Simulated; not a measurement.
Antifluorite Rb2S

All values below come from r²SCAN+rVV10 (plane waves, PAW).

Numerical settings: plane-wave cutoff 500 eV, 10×10×10 k mesh, Fermi–Dirac smearing 0.05 eV, scalar-relativistic PAW data made under PBE.

Cell (relaxed at this level):

```xyz
3
Lattice="0.0000 3.8529 3.8529 3.8529 0.0000 3.8529 3.8529 3.8529 0.0000" Properties=species:S:1:pos:R:3 pbc="T T T"
Rb     1.9265     1.9265     1.9265
Rb     5.7794     5.7794     5.7794
S      0.0000     0.0000     0.0000
```

- band gap: 2.28 eV (on the SCF k mesh)

Spin–orbit coupling is not included.

The computed numbers hold no vibrational or temperature effects.
